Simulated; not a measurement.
The parent structure is CsI in the CsCl type structure (space group Pm-3m, No. 221; a = 4.667 Å).

(Cell as relaxed with PBE.)

Levels (PAW): PBE (420 eV, without spin-orbit coupling); r2SCAN (500 eV, no spin-orbit coupling).

Each level relaxes its own structure.

```
base                      PBE    r2SCAN
-------------------  --------  --------
volume per atom      50.82 Å³  48.99 Å³
lattice parameter a   4.667 Å   4.610 Å
band gap              3.69 eV   4.51 eV
```

One thing is altered: every lattice vector is stretched by 1.40 %; the atoms relax in the strained cell.

| quantity | PBE | r2SCAN |
|---|---|---|
| valley order (the lowest conduction-band minima on the path, energy above the VBM, named in the base's zone) | Γ 3.57 eV; M along ⟨110⟩ 4.25 eV | … |
| mean gap deformation potential ΔEg/Δln V | -2.8 eV | … |
| shift of the gap caused by the change | -0.12 eV | … |

Problem. What does r2SCAN give?

Solution. 
- valley order (the lowest conduction-band minima on the path, energy above the VBM, named in the base's zone), r2SCAN: Γ 4.37 eV; M along ⟨110⟩ 4.77 eV
- mean gap deformation potential ΔEg/Δln V, r2SCAN: -3.5 eV
- shift of the gap caused by the change, r2SCAN: -0.14 eV

Both order the valleys alike; PBE's mean gap deformation potential ΔEg/Δln V lies 0.64 eV above r2SCAN's; PBE's shift of the gap caused by the change lies 0.027 eV above r2SCAN's. Neither level is exact; r2SCAN is the comparison here, not a measurement.

With I present, leaving out spin-orbit coupling can change the band edges. Semilocal Kohn–Sham gaps tend to fall short of experiment. Stability against distortions was not tested.
